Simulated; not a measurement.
## A computed series for Sr3SbN: pressure series

The reference is Sr3SbN in the anti-perovskite structure (space group Pm-3m, No. 221; a = 5.207 Å; a cell from a computed database, its experimental status unchecked).

Cell and atoms are relaxed at each pressure.

The values are results of PBE, spin-orbit coupling left out, earlier PAW set, not measurements.

```tsv
change	band gap	volume per atom
base	0.29 eV	28.24 Å³
pressure −2 GPa	0.37 eV	29.64 Å³
pressure −1 GPa	0.33 eV	28.89 Å³
pressure 0.9 GPa	0.25 eV	27.71 Å³
pressure 2.1 GPa	0.21 eV	27.08 Å³
pressure 4.5 GPa	0.12 eV	26.00 Å³
pressure 9 GPa	zero	24.43 Å³
pressure 15 GPa	zero	22.88 Å³
pressure 22.5 GPa	zero	21.43 Å³
pressure 30 GPa	zero	20.31 Å³
```

The mesh was chosen for an insulator and is coarse for the gapless case. Spin-orbit coupling, missing from the scalar runs, can matter with Sb. Load acts through the strain it causes; cell and atoms are relaxed under it. Whether these cells are dynamically stable was not tested. Competing high-pressure phases were not computed. All final runs are without spin polarisation. A zero or small gap of Sr3SbN can be the functional's error rather than a property of the material.
